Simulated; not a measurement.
By hand: formation energy of Ba4Al6SO16 (I-43m) from the elements

We look at the formation energy of Ba4Al6SO16 (I-43m) from the elements. Reaction: S (Fddd) + 4 Ba (bcc) + 6 Al (fcc) + 8 O2 (gas) → Ba4Al6SO16 (I-43m). Negative: the products are lower in energy. The value is per atom of the solid.

Ba4Al6SO16 (I-43m), 27 atoms in the cell; this is a cell whose start was taken from, or built on, an entry of a structure database, and that this text hasn't matched to a measured one. Conventional cell: a = b = c = 9.5702 Å, α = β = γ = 90.00°.

Setting: static, neutral cells (PAW) whose structures rest at the PBE+D3(BJ) level. The program runs with its default PAW set. Other levels take these structures. The lattices are those relaxed with PBE+D3(BJ), so at other levels the solids can be strained, which adds to the spread. Larger cells are relaxed from a start prepared with the learned potential CHGNet, on a coarser mesh till forces fall under 0.03 eV/Å, which some starts already meet. Spin-orbit coupling is left out.

Total energies of the cells in eV, at zero smearing width. They compare only within one column; the weights balance every element.

```json
[
 {"cell": "Ba4Al6SO16 (I-43m)", "atoms": "27", "weight": "+32", "PBE+D3(BJ)": "-37046.31463", "RPBE": "-37129.39958"},
 {"cell": "S (Fddd)", "atoms": "32", "weight": "−1", "PBE+D3(BJ)": "-28872.18943", "RPBE": "-28976.18923"},
 {"cell": "Ba (bcc)", "atoms": "1", "weight": "−128", "PBE+D3(BJ)": "-5949.74340", "RPBE": "-5959.16869"},
 {"cell": "Al (fcc)", "atoms": "1", "weight": "−192", "PBE+D3(BJ)": "-537.84798", "RPBE": "-540.42815"},
 {"cell": "O2 (gas)", "atoms": "2", "weight": "−256", "PBE+D3(BJ)": "-1129.94420", "RPBE": "-1133.88935"}
]
```

PBE+D3(BJ): 32 × (-37046.31463) − (-28872.18943) − 128 × (-5949.74340) − 192 × (-537.84798) − 256 × (-1129.94420) = -2510.196 eV; dividing by 864 atoms gives -2.91 eV/atom.

RPBE: 32 × (-37129.39958) − (-28976.18923) − 128 × (-5959.16869) − 192 × (-540.42815) − 256 × (-1133.88935) = -2353.127 eV; dividing by 864 atoms gives -2.72 eV/atom.

What follows from the PBE+D3(BJ) value: A formula unit of Ba4Al6SO16 has 27 atoms, so it forms with -2.9053 × 27 = -78.443 eV, or -7568.6 kJ/mol at 96.485 kJ/mol per eV.
